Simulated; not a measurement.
Structures of equal composition on the (111) surface of fcc Au: a pseudomorphic layer of Cu in the host's stacking; a pseudomorphic layer of Cu in the other hollow. The slabs share one bottom face, and each structure is named by its start. These are constructed structures in small cells; real faces may alloy, dewet or reconstruct in larger ones, and not all known structures of the face are among them. Slabs of six Au planes and the Cu layer, Fermi-Dirac smearing of 0.1 eV. Bottom of the slabs: a bare face, its two planes held. Relaxed from the named starts with such symmetry as they have, on meshes of like density; energies extrapolated to zero smearing; no spin-orbit coupling, no U. Spin-polarised runs, if any, are marked in brackets, and their order is one that fits the cell; the others ran without spin.

Level of theory: PBE (plane waves to 420 eV, PAW).

Order them by energy per 1x1 cell (lowest first) at the level PBE.

a pseudomorphic layer of Cu in the host's stacking (0.000 eV), a pseudomorphic layer of Cu in the other hollow (0.020 eV)
